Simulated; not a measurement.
# CdS/HgSe zinc blende (001) superlattice Cd7Hg5S6Se6 on HgSe, with like interfaces (CdS held in this type, which need not be the stable form)

A (001) superlattice of 6 double layers of CdS and 6 of HgSe (both in the zinc blende type), in-plane lattice that of HgSe; the first cation plane of HgSe is replaced by that of CdS, so both interfaces are alike; the cell holds Cd7S6Se6Hg5 (CdS held in this type, which need not be the stable form).

Computed with PBE (plane waves to 420 eV, PAW). Spin–orbit coupling is left out; with elements this heavy it can move edges by tenths of an eV. Its k-point mesh 7×7×1, Fermi–Dirac width 0.01 eV.

```
Quantity                                                                               Result
----------------------------------------------------------------------  ---------------------
period                                                                                34.97 Å
in-plane lattice vector                                                               4.428 Å
strain of bulk CdS held on this lattice, in plane and along the normal  +5.68 %, then -8.52 %
PBE gap of the superlattice over the mesh and listed points off it              under 0.05 eV
```

```yaml
crystal:
  lattice:
    - [4.42790, 0.00000, 0.00000]
    - [0.00000, 4.42790, 0.00000]
    - [0.00000, 0.00000, 34.96978]
  atoms:
    - { symbol: Cd, position: [0.00000, 0.00000, 0.00603] }
    - { symbol: S, position: [0.50000, 0.00000, 0.04492] }
    - { symbol: Cd, position: [0.50000, 0.50000, 0.08388] }
    - { symbol: S, position: [0.00000, 0.50000, 0.12261] }
    - { symbol: Cd, position: [0.00000, 0.00000, 0.16141] }
    - { symbol: S, position: [0.50000, 0.00000, 0.20015] }
    - { symbol: Cd, position: [0.50000, 0.50000, 0.23890] }
    - { symbol: S, position: [0.00000, 0.50000, 0.27765] }
    - { symbol: Cd, position: [0.00000, 0.00000, 0.31639] }
    - { symbol: S, position: [0.50000, 0.00000, 0.35519] }
    - { symbol: Cd, position: [0.50000, 0.50000, 0.39392] }
    - { symbol: S, position: [0.00000, 0.50000, 0.43288] }
    - { symbol: Cd, position: [0.00000, 0.00000, 0.47177] }
    - { symbol: Se, position: [0.50000, 0.00000, 0.51527] }
    - { symbol: Hg, position: [0.50000, 0.50000, 0.55966] }
    - { symbol: Se, position: [0.00000, 0.50000, 0.60447] }
    - { symbol: Hg, position: [0.00000, 0.00000, 0.64917] }
    - { symbol: Se, position: [0.50000, 0.00000, 0.69408] }
    - { symbol: Hg, position: [0.50000, 0.50000, 0.73890] }
    - { symbol: Se, position: [0.00000, 0.50000, 0.78372] }
    - { symbol: Hg, position: [0.00000, 0.00000, 0.82863] }
    - { symbol: Se, position: [0.50000, 0.00000, 0.87333] }
    - { symbol: Hg, position: [0.50000, 0.50000, 0.91814] }
    - { symbol: Se, position: [0.00000, 0.50000, 0.96253] }
```
